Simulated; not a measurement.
A structure of tetragonal HfO2 with Sn, 48 sites off equilibrium:

```yaml
crystal:
  lattice:
    - [7.20873, 7.20873, 0.00000]
    - [-7.20873, 7.20873, 0.00000]
    - [0.00000, 0.00000, 5.26406]
  atoms:
    - { symbol: Sn, position: [0.25000, 0.50000, 0.50000] }
    - { symbol: Hf, position: [0.50031, 0.75031, 0.50318] }
    - { symbol: Hf, position: [0.25000, 0.00000, 0.50000] }
    - { symbol: Hf, position: [0.50031, 0.24969, 0.49682] }
    - { symbol: Hf, position: [0.75000, 0.50000, 0.50000] }
    - { symbol: Hf, position: [0.99969, 0.75031, 0.49682] }
    - { symbol: Hf, position: [0.75000, 0.00000, 0.50000] }
    - { symbol: Hf, position: [0.99969, 0.24969, 0.50318] }
    - { symbol: Hf, position: [0.99871, 0.50000, 0.00000] }
    - { symbol: Hf, position: [0.25000, 0.75129, 0.00000] }
    - { symbol: Hf, position: [0.99994, 0.00000, 0.00000] }
    - { symbol: Hf, position: [0.25000, 0.24871, 0.00000] }
    - { symbol: Hf, position: [0.50129, 0.50000, 0.00000] }
    - { symbol: Hf, position: [0.75000, 0.75006, 0.00000] }
    - { symbol: Hf, position: [0.50006, 0.00000, 0.00000] }
    - { symbol: Hf, position: [0.75000, 0.24994, 0.00000] }
    - { symbol: O, position: [0.12587, 0.37587, 0.30982] }
    - { symbol: O, position: [0.37413, 0.62413, 0.30982] }
    - { symbol: O, position: [0.12507, 0.87622, 0.30869] }
    - { symbol: O, position: [0.37493, 0.12378, 0.30869] }
    - { symbol: O, position: [0.62622, 0.37507, 0.30869] }
    - { symbol: O, position: [0.87378, 0.62493, 0.30869] }
    - { symbol: O, position: [0.62515, 0.87515, 0.30941] }
    - { symbol: O, position: [0.87485, 0.12485, 0.30941] }
    - { symbol: O, position: [0.12073, 0.37073, 0.81438] }
    - { symbol: O, position: [0.37927, 0.62927, 0.81438] }
    - { symbol: O, position: [0.12443, 0.87413, 0.80851] }
    - { symbol: O, position: [0.37557, 0.12587, 0.80851] }
    - { symbol: O, position: [0.62413, 0.37443, 0.80851] }
    - { symbol: O, position: [0.87587, 0.62557, 0.80851] }
    - { symbol: O, position: [0.62430, 0.87430, 0.80896] }
    - { symbol: O, position: [0.87570, 0.12570, 0.80896] }
    - { symbol: O, position: [0.12073, 0.62927, 0.18562] }
    - { symbol: O, position: [0.37557, 0.87413, 0.19149] }
    - { symbol: O, position: [0.12443, 0.12587, 0.19149] }
    - { symbol: O, position: [0.37927, 0.37073, 0.18562] }
    - { symbol: O, position: [0.62413, 0.62557, 0.19149] }
    - { symbol: O, position: [0.87570, 0.87430, 0.19104] }
    - { symbol: O, position: [0.62430, 0.12570, 0.19104] }
    - { symbol: O, position: [0.87587, 0.37443, 0.19149] }
    - { symbol: O, position: [0.12587, 0.62413, 0.69018] }
    - { symbol: O, position: [0.37493, 0.87622, 0.69131] }
    - { symbol: O, position: [0.12507, 0.12378, 0.69131] }
    - { symbol: O, position: [0.37413, 0.37587, 0.69018] }
    - { symbol: O, position: [0.62622, 0.62493, 0.69131] }
    - { symbol: O, position: [0.87485, 0.87515, 0.69059] }
    - { symbol: O, position: [0.62515, 0.12485, 0.69059] }
    - { symbol: O, position: [0.87378, 0.37507, 0.69131] }
```

These are PBE (plane waves to 420 eV, PAW) values and carry that method's errors. Scalar-relativistic, without spin–orbit coupling. Its k-point mesh 2×2×4, Fermi–Dirac width 0.01 eV.

Task: What forces act on the atoms (eV/Å, in the order given), and what is the pressure?

Result: 
| atom | Fx | Fy | Fz |
|---|---|---|---|
| Sn1 | 0.000 | 0.000 | 0.000 |
| Hf2 | 0.000 | -0.072 | 0.043 |
| Hf3 | 0.000 | 0.000 | 0.000 |
| Hf4 | -0.072 | 0.000 | -0.043 |
| Hf5 | 0.000 | 0.000 | 0.000 |
| Hf6 | 0.072 | 0.000 | -0.043 |
| Hf7 | 0.000 | 0.000 | 0.000 |
| Hf8 | 0.000 | 0.072 | 0.043 |
| Hf9 | 0.148 | 0.148 | 0.000 |
| Hf10 | 0.148 | -0.148 | 0.000 |
| Hf11 | 0.079 | 0.079 | 0.000 |
| Hf12 | -0.148 | 0.148 | 0.000 |
| Hf13 | -0.148 | -0.148 | 0.000 |
| Hf14 | 0.079 | -0.079 | 0.000 |
| Hf15 | -0.079 | -0.079 | 0.000 |
| Hf16 | -0.079 | 0.079 | 0.000 |
| O17 | 0.000 | 0.282 | 0.057 |
| O18 | 0.000 | -0.282 | 0.057 |
| O19 | -0.045 | 0.018 | -0.071 |
| O20 | 0.045 | -0.018 | -0.071 |
| O21 | 0.045 | 0.018 | -0.071 |
| O22 | -0.045 | -0.018 | -0.071 |
| O23 | 0.000 | 0.066 | -0.086 |
| O24 | 0.000 | -0.066 | -0.086 |
| O25 | 0.000 | -0.085 | -0.060 |
| O26 | 0.000 | 0.085 | -0.060 |
| O27 | -0.099 | -0.036 | -0.115 |
| O28 | 0.099 | 0.036 | -0.115 |
| O29 | 0.099 | -0.036 | -0.115 |
| O30 | -0.099 | 0.036 | -0.115 |
| O31 | 0.000 | 0.019 | -0.071 |
| O32 | 0.000 | -0.019 | -0.071 |
| O33 | -0.085 | 0.000 | 0.060 |
| O34 | 0.036 | 0.099 | 0.115 |
| O35 | -0.036 | -0.099 | 0.115 |
| O36 | 0.085 | 0.000 | 0.060 |
| O37 | -0.036 | 0.099 | 0.115 |
| O38 | -0.019 | 0.000 | 0.071 |
| O39 | 0.019 | 0.000 | 0.071 |
| O40 | 0.036 | -0.099 | 0.115 |
| O41 | 0.282 | 0.000 | -0.057 |
| O42 | -0.018 | 0.045 | 0.071 |
| O43 | 0.018 | -0.045 | 0.071 |
| O44 | -0.282 | 0.000 | -0.057 |
| O45 | 0.018 | 0.045 | 0.071 |
| O46 | -0.066 | 0.000 | 0.086 |
| O47 | 0.066 | 0.000 | 0.086 |
| O48 | -0.018 | -0.045 | 0.071 |

Pressure: 1.09 GPa.
